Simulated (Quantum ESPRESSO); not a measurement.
Short convergence ladders for InBi in a hypothetical zincblende-type cell (R3m with one atom displaced, 2 atoms in the cell; real InBi is tetragonal)

```xyz
2
Lattice="0.0000 3.3937 3.3937 3.3937 0.0000 3.3937 3.3937 3.3937 0.0000" Properties=species:S:1:pos:R:3 pbc="T T T"
In     0.0289     0.0289     0.0289
Bi     1.6968     1.6968     1.6968
```

Base method: PBEsol, PSlibrary PAW (PBE) pseudopotentials (plane waves; Quantum ESPRESSO 7.5).

Base settings: ecutwfc = 50 Ry; ecutrho = 500 Ry; occupations = smearing; smearing = gaussian; degauss = 0.0073499 Ry; input_dft = pbesol; potentials = {In: In.pbe-dn-kjpaw_psl.1.0.0.UPF, Bi: Bi.pbe-dn-kjpaw_psl.1.0.0.UPF}; K_POINTS = automatic 4 4 4 0 0 0; conv_thr = 1e-10 Ry.

The count of work is k-points × plane waves × bands × iterations; it is no time. 

**Shifted k-point meshes**

Only quantities that move along the ladder and can be compared are tabulated.

| K_POINTS | free energy less the last step's (meV/atom) | pressure (GPa) | largest difference of a force vector from the last step's (eV/Å) | count of work / last |
|---|---|---|---|---|
| automatic 2 2 2 1 1 1 | 93.93 | -1.37 | 0.019 | 0.0053 |
| automatic 4 4 4 1 1 1 | 3.69 | -1.63 | 0.040 | 0.036 |
| automatic 6 6 6 1 1 1 | -0.18 | -1.68 | 0.006 | 0.11 |
| automatic 8 8 8 1 1 1 | -0.22 | -1.70 | 0.000 | 0.25 |
| automatic 13 13 13 1 1 1 | 0.00 | -1.70 | 0.000 | 1.0 |

Coarsest K_POINTS that holds the pressure within 0.2 GPa of the last step, with all finer ones: automatic 4 4 4 1 1 1, at 0.036 of the last step's count of work; the step before is off by 0.32 GPa.

Coarsest K_POINTS that holds the forces within 0.01 eV/Å of the last step, with all finer ones: automatic 6 6 6 1 1 1, at 0.11 of the last step's count of work; the step before is off by 0.040 eV/Å.

Coarsest K_POINTS that holds the free energy within 1 meV/atom of the last step, with all finer ones: automatic 6 6 6 1 1 1, at 0.11 of the last step's count of work; the step before is off by 3.7 meV/atom.

**The k-point mesh at a smearing width of 0.3 eV**

In this ladder: degauss = 0.02205 Ry.

Only quantities that move along the ladder and can be compared are tabulated.

| K_POINTS | free energy less the last step's (meV/atom) | pressure (GPa) | largest difference of a force vector from the last step's (eV/Å) | count of work / last |
|---|---|---|---|---|
| automatic 3 3 3 0 0 0 | 216.22 | -0.23 | 0.042 | 0.041 |
| automatic 5 5 5 0 0 0 | 27.20 | -1.41 | 0.027 | 0.13 |
| automatic 8 8 8 0 0 0 | 1.50 | -1.62 | 0.007 | 0.45 |
| automatic 11 11 11 0 0 0 | 0.00 | -1.66 | 0.000 | 1.0 |

Coarsest K_POINTS that holds the free energy within 5 meV/atom of the last step, with all finer ones: automatic 8 8 8 0 0 0, at 0.45 of the last step's count of work; the step before is off by 27 meV/atom.

Coarsest K_POINTS that holds the pressure within 0.5 GPa of the last step, with all finer ones: automatic 5 5 5 0 0 0, at 0.13 of the last step's count of work; the step before is off by 1.4 GPa.

Coarsest K_POINTS that holds the forces within 0.02 eV/Å of the last step, with all finer ones: automatic 8 8 8 0 0 0, at 0.45 of the last step's count of work; the step before is off by 0.027 eV/Å.

**The SCF threshold**

The mesh stays at the base's, so the ladder's end is converged at best in this setting alone.

Only quantities that move along the ladder and can be compared are tabulated.

```tsv
conv_thr	free energy less the last step's (meV/atom)	pressure (GPa)	largest difference of a force vector from the last step's (eV/Å)	count of work / last
0.0073 Ry	17.16	15.72	0.517	0.17
7.3e-05 Ry	0.06	-3.33	0.032	0.33
7.3e-07 Ry	0.00	-1.08	0.001	0.50
7.3e-09 Ry	0.00	-1.26	0.001	0.58
1e-10 Ry	0.00	-1.23	0.000	0.75
7.3e-14 Ry	0.00	-1.24	0.000	1.0
```

Coarsest conv_thr that holds the pressure within 0.1 GPa of the last step, with all finer ones: 7.3e-09 Ry; the step before is off by 0.15 GPa.

Coarsest conv_thr that holds the forces within 0.01 eV/Å of the last step, with all finer ones: 7.3e-07 Ry; the step before is off by 0.032 eV/Å.

Coarsest conv_thr that holds the free energy within 2 meV/atom of the last step, with all finer ones: 7.3e-05 Ry, at 0.33 of the last step's count of work; the step before is off by 17 meV/atom.

On the base run: the starting cell comes from a database of computed structures (which also holds hypothetical and non-ambient phases and stackings), without a prior relaxation at this level. Its lattice was rescaled by up to half a per cent. One atom was moved a little off its site on purpose.
